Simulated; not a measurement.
Density of states of Ag₃O₄ (P2_1/c, 14 atoms in the cell).

```
CELL_PARAMETERS angstrom
      3.57870     0.00000     0.00000
      0.00000     9.20790     0.00000
     -1.57767     0.00000     5.45348
ATOMIC_POSITIONS crystal
  O  0.96340 0.18810 0.17560
  O  0.03660 0.68810 0.32440
  O  0.03660 0.81190 0.82440
  O  0.96340 0.31190 0.67560
  Ag 0.71510 0.35800 0.95190
  Ag 0.28490 0.85800 0.54810
  Ag 0.28490 0.64200 0.04810
  Ag 0.71510 0.14200 0.45190
  O  0.51210 0.45010 0.22640
  O  0.48790 0.95010 0.27360
  O  0.48790 0.54990 0.77360
  O  0.51210 0.04990 0.72640
  Ag 0.00000 0.00000 0.00000
  Ag 0.00000 0.50000 0.50000
```

Method of the run: PBEsol, default PAW files made with PBE (plane waves).

SCF settings: basis.ecutwfc = 420 eV; kpoints.mp_grid.grid = 8 3 5; hamiltonian.xc = pbesol; hamiltonian.pseudopotentials = {kind: paw} (the program's default PAW files); scf.occupations.method = gaussian; scf.occupations.width = 0.2 eV. Keys of the DOS step: output.dos.nscf_kmesh.grid = 12 5 8; output.dos.method = {smearing: {sigma: 0.02}} eV.

The starting cell comes from a database of published, mostly measured structures (it also holds non-ambient and calculated ones), without a prior relaxation at this level. The run gives no clean gap (levels at the Fermi energy touch, overlap or are partly filled at this smearing), which alone does not show that the compound is a metal. The run was not spin-polarised: Ag₃O₄ formally holds Ag(II), a d⁹ ion that can carry a moment, and a magnetic state, not tried here, could change the levels around zero.

Total DOS (both spins), as means of the tabulated values in each energy bin; the zero is the program's Fermi level or highest filled level, and the curve is cut to this window:

| E (eV) | states/eV/cell |
|---|---|
| -7.75 | 0.00 |
| -7.25 | 7.91 |
| -6.75 | 15.8 |
| -6.25 | 14.3 |
| -5.75 | 13.7 |
| -5.25 | 11.1 |
| -4.75 | 14.0 |
| -4.25 | 18.4 |
| -3.75 | 24.5 |
| -3.25 | 9.94 |
| -2.75 | 17.8 |
| -2.25 | 17.3 |
| -1.75 | 14.5 |
| -1.25 | 11.9 |
| -0.75 | 0.87 |
| -0.25 | 3.66 |
| 0.25 | 7.79 |
| 0.75 | 8.31 |

Keys are those of the program.
